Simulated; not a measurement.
A structure of Zn(Sn,Si)P2 alloy cell Sn3Zn4P8Si (chalcopyrite start) off equilibrium:

```xyz
16
Lattice="5.6403 0.0000 0.0000 0.0000 5.6403 0.0000 0.0000 0.0000 11.2336" Properties=species:S:1:pos:R:3 pbc="T T T"
Zn     0.0000     0.0000     0.0000
Zn     2.8202     2.8202     5.6168
Zn     0.0000     2.8202     2.7078
Zn     2.8202     0.0000     8.5258
Sn     0.0000     0.0000     5.6168
Si     2.8202     2.8202     0.0000
Sn     2.8202     0.0000     2.7203
Sn     0.0000     2.8202     8.5134
P      1.5615     1.4024     7.0655
P      4.2430     4.0993     1.2398
P      4.0993     1.3973     9.9939
P      1.4024     4.0788     4.1681
P      1.3973     1.5410     1.2398
P      4.0788     4.2379     7.0655
P      4.2379     1.5615     4.1681
P      1.5410     4.2430     9.9939
```

Computed with PBE (plane waves to 420 eV, PAW). Spin–orbit coupling is left out. Its k-point mesh 4×4×2, Fermi–Dirac width 0.01 eV.

### Question
What forces act on the atoms (eV/Å, in the order given), and what is the pressure?

### Answer
```csv
atom,Fx,Fy,Fz
Zn1,0.000,0.000,0.000
Zn2,0.000,0.000,0.000
Zn3,0.000,0.000,-0.052
Zn4,0.000,0.000,0.052
Sn5,0.000,0.000,0.000
Si6,0.000,0.000,0.000
Sn7,0.000,0.000,-0.029
Sn8,0.000,0.000,0.029
P9,-0.321,-0.093,0.050
P10,0.028,0.224,0.234
P11,0.224,-0.028,-0.234
P12,-0.093,0.321,-0.050
P13,-0.028,-0.224,0.234
P14,0.321,0.093,0.050
P15,0.093,-0.321,-0.050
P16,-0.224,0.028,-0.234
```

Pressure: -0.44 GPa.
